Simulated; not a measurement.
**Effect of O → Se on KNbO3**

The reference is KNbO3 in the cubic perovskite structure (space group Pm-3m, No. 221; a = 3.9865 Å).

Now apply this change: every O is replaced by Se, then cell and atoms are relaxed.

Calculations: PBEsol, PAW, 420 eV (no spin-orbit coupling). Settings: 9×9×9 k-points, 0.05 eV Fermi–Dirac smearing, for the changed cell.

```csv
quantity,base,changed,shift
volume per atom,12.67 Å³,25.81 Å³,+13.14 Å³
space group,Pm-3m (No. 221),Pm-3m (No. 221),–
shortest interatomic distance,1.993 Å,2.527 Å,+0.5335 Å
band gap,1.53 eV,zero,–
```

Cost of the whole job for the changed cell (relaxation, final SCF and bands): very roughly 100 core-seconds.

Stability against distortions was not tested. As relaxed here, KNbSe3 is a hypothetical phase, not in the database extracts checked. All final runs are without spin polarisation. Many cubic perovskites are stable only at high temperature; tilts and polar distortions were not tested. KNbSe3 has a high density of states at the Fermi level and may be magnetic at this level. This is not the structure that KNbO3 has at room temperature and ambient pressure.
